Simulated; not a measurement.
Base system: K2S in the anti-fluorite structure (space group Fm-3m, No. 225; a = 7.4620 Å). Axes: x, y, z lie along the cube axes.

Level of theory: DFT with PBE, PAW potentials and a 420 eV plane-wave cutoff, without spin-orbit coupling.

One thing is altered: every lattice vector is shortened by 1.00 %; the atoms relax in the strained cell.

Task: Predict the stress tensor and what it implies for the stiffness.

Result: Stress of the strained cell less that of the base (GPa, compression positive):
```
   0.59    0.00    0.00
   0.00    0.59    0.00
   0.00    0.00    0.59
```

Then B = −ΔP/(ΔV/V₀) with ΔV/V₀ = -0.0297 gives secant stiffness values (nonlinear terms included at this strain): B ≈ 20 GPa.

Stability against distortions was not tested.
